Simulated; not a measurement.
Step 3 of the relaxation of Sn on the O site in litharge SnO, charge 0: positions (Å) and forces (eV/Å). These are PBE-D3(BJ), PAW (plane waves to 420 eV) values and carry that method's errors. 2×2×2 shifted k-points, no spin polarisation. The relaxation began from host sites, with small random moves.

```
72
Lattice="11.5060 0.0000 0.0000 0.0000 11.5060 0.0000 0.0000 0.0000 9.5209" Properties=species:S:1:pos:R:3:forces:R:3 pbc="T T T"
Sn    -0.0127    -0.0102    -0.0231    0.1373   -0.1012    0.1347
O      1.9439     1.9527     0.0432    0.2759    0.2724   -0.0868
Sn    -0.0086     2.1663     1.3529    0.1107    1.8569    1.1317
Sn     1.9251    -0.0015     3.6070    0.1112   -0.0038    0.0354
O     -0.0019    -0.0008     4.7563    0.0164   -0.0050    0.0244
O      1.9264     1.9218     4.7607   -0.0257   -0.0053    0.0261
Sn    -0.0005     1.9205     5.9152   -0.0088    0.1197   -0.0490
Sn     2.1834    -0.0600     8.1707    1.8354    0.0168   -1.1653
O      0.0230     3.8685    -0.0046   -0.2216    0.1008    0.0357
O      1.9217     5.7588    -0.0027    0.0398    0.0118    0.0725
Sn     0.0034     5.7596     1.1608   -0.0161   -0.0105   -0.1299
Sn     1.9165     3.8325     3.5894    0.0543    0.0720    0.0932
O      0.0029     3.8404     4.7622   -0.0049   -0.0767   -0.0141
O      1.9197     5.7563     4.7669   -0.0307   -0.0186   -0.0520
Sn    -0.0028     5.7556     5.9291    0.0178   -0.0076    0.0381
Sn     1.9186     3.8306     8.3655    0.1422   -0.0898   -0.0033
O     -0.0122     7.6355    -0.0353    0.1336   -0.0495    0.2130
O      1.9459     9.5496     0.0261    0.3581   -0.4261   -0.0714
Sn    -0.0172     9.3259     1.3795   -0.0040   -1.7717    0.9562
Sn     1.9209     7.6723     3.5922    0.0602   -0.0667    0.0595
O     -0.0045     7.6674     4.7555    0.0258    0.0610    0.0132
O      1.9269     9.5765     4.7615   -0.0164    0.0492    0.0045
Sn    -0.0031     9.5799     5.9141    0.0238   -0.1007   -0.0327
Sn     1.9286     7.6707     8.3578    0.0767    0.0617    0.0132
O      3.8543    -0.0298     0.0104    0.2463    0.1915    0.0152
O      5.7536     1.9100    -0.0088   -0.0064    0.0358   -0.0561
Sn     3.8308     1.9320     1.1649   -0.0192    0.0207   -0.0006
Sn     5.7503    -0.0010     3.5958    0.0251    0.0078   -0.0599
O      3.8418    -0.0001     4.7621   -0.0869   -0.0123    0.0320
O      5.7509     1.9178     4.7601    0.0031    0.0039    0.0330
Sn     3.8332     1.9145     5.9376    0.0442    0.0530   -0.0676
Sn     5.7570    -0.0078     8.3607    0.0108    0.0053    0.1737
O      3.8483     3.8501    -0.0025    0.0731    0.0284    0.0094
O      5.7549     5.7543     0.0010   -0.0366    0.0080   -0.0260
Sn     3.8325     5.7529     1.1631    0.0524    0.0234   -0.0455
Sn     5.7458     3.8340     3.6033    0.0278    0.0132    0.0154
O      3.8352     3.8347     4.7662   -0.0323   -0.0012   -0.0068
O      5.7524     5.7496     4.7641   -0.0081    0.0104   -0.0211
Sn     3.8316     5.7524     5.9235    0.0241    0.0101   -0.0155
Sn     5.7522     3.8374     8.3452   -0.0087    0.0208    0.0781
O      3.8498     7.6583    -0.0043    0.1017   -0.0439    0.0183
O      5.7585     9.5881     0.0006    0.0131   -0.0338   -0.0710
Sn     3.8471     9.5743     1.1732   -0.0755   -0.1319    0.0087
Sn     5.7524     7.6706     3.5982    0.0006   -0.0114    0.0447
O      3.8349     7.6711     4.7642    0.0409   -0.0297   -0.0124
O      5.7516     9.5918     4.7581    0.0242   -0.0182    0.0101
Sn     3.8414     9.5878     5.9348    0.0290   -0.0675   -0.0754
Sn     5.7577     7.6782     8.3503   -0.0081   -0.0572    0.0719
O      7.6602    -0.0083     0.0465   -0.2465    0.0890   -0.1123
O      9.5386     1.9840    -0.0349   -0.3417    0.1941    0.1108
Sn     7.6632     1.9375     1.1656    0.0191    0.1063   -0.0139
Sn     9.5768    -0.0026     3.6084   -0.1089    0.0196    0.0107
O      7.6674     0.0042     4.7640    0.0355   -0.0123    0.0292
O      9.5784     1.9249     4.7591    0.0437    0.0021   -0.0033
Sn     7.6681     1.9219     5.9291   -0.0447    0.0502   -0.0546
Sn     9.3115     0.0514     8.1732   -1.9953    0.0037   -1.2750
O      7.6504     3.8572    -0.0067   -0.0966    0.0514   -0.0012
O      9.5839     5.7487     0.0021   -0.0101    0.0094    0.0921
Sn     7.6752     5.7492     1.1667   -0.0516    0.0374   -0.0536
Sn     9.5938     3.8317     3.5854   -0.0723    0.0624    0.0924
O      7.6744     3.8337     4.7554   -0.0316    0.0321   -0.0316
O      9.5902     5.7529     4.7617    0.0121   -0.0188   -0.0369
Sn     7.6745     5.7517     5.9144   -0.0220    0.0046    0.0067
Sn     9.5759     3.8441     8.3518   -0.0606    0.0867   -0.0712
O      7.6532     7.6602     0.0027   -0.0355   -0.0948    0.0057
O      9.5610     9.5442     0.0456   -0.2491   -0.3401   -0.0570
Sn     7.6719     9.5738     1.1752    0.0388   -0.1112    0.0738
Sn     9.5921     7.6694     3.5873   -0.0988   -0.0580    0.0570
O      7.6708     7.6711     4.7553   -0.0068   -0.0139    0.0188
O      9.5804     9.5839     4.7607    0.0076   -0.0164    0.0136
Sn     7.6724     9.5866     5.9341   -0.0543   -0.0434   -0.0668
Sn     9.5826     7.6805     8.3659   -0.1558    0.0451   -0.0323
```

The cell's energy here lies 1.61 eV above the relaxed end, reached after 26 steps.
